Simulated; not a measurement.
# Re under a change: Re vacancy, symmetric start

Take a 16-atom supercell of Re in the hcp (Mg type) structure (space group P6_3/mmc, No. 194; a = 2.775 Å, c = 4.483 Å) at its relaxed geometry as the base.

Modification: a neutral Re vacancy, symmetric start, atoms relaxed at fixed cell.

Method: PBE, no SOC. Γ-centred 7×7×7 mesh, Fermi–Dirac width 0.05 eV.

```tsv
quantity	base	changed	shift
pressure	0.1 GPa	-6.9 GPa	-7.0 GPa
energy gained by relaxation	–	0.14 eV	–
mean distance from the defect site to its nearest host atoms	276 pm	274 pm	-2.5 pm
```

In so small a cell the defect repeats every few ångströms: this is an ordered compound, not a dilute defect. The defect started on the symmetric site and kept its symmetry, so it may sit on a saddle. All final runs are without spin polarisation. The defect cell is not spin-polarised.
